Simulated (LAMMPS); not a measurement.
Segregation of Ni to boundaries in Cu (fcc) at 0 K.

Method: classical force field (static), pair style eam, the elements' _u3.eam files (universal-3 set of Foiles, Baskes and Daw); code LAMMPS. The strongest binding is the lowest segregation energy over the boundary's sites; negative means that Ni prefers the boundary site to the bulk.

```
boundary                         strongest binding  boundary energy
-------------------------------  -----------------  ---------------
Σ11 symmetric tilt [1-10] (332)            0.00 eV       0.693 J/m²
Σ17 symmetric tilt [001] (410)            -0.01 eV       0.899 J/m²
Σ17 symmetric tilt [1-10] (223)           -0.03 eV       0.583 J/m²
Σ21 symmetric tilt [111] (4-51)           -0.01 eV       0.751 J/m²
Σ27 symmetric tilt [1-10] (552)           -0.03 eV       0.760 J/m²
Σ3 symmetric tilt [1-10] (112)            -0.02 eV       0.558 J/m²
Σ37 symmetric tilt [001] (610)            -0.02 eV       0.814 J/m²
Σ39 symmetric tilt [111] (5-72)            0.00 eV       0.867 J/m²
Σ51 symmetric tilt [1-10] (772)           -0.02 eV       0.810 J/m²
Σ65 symmetric tilt [001] (810)            -0.04 eV       0.731 J/m²
Σ89 symmetric tilt [001] (850)             0.01 eV       0.822 J/m²
```

Caution (rows Σ27 symmetric tilt [1-10] (552); Σ65 symmetric tilt [001] (810)): the lowest energy was reached by under three starts, so a lower structure may have been missed.
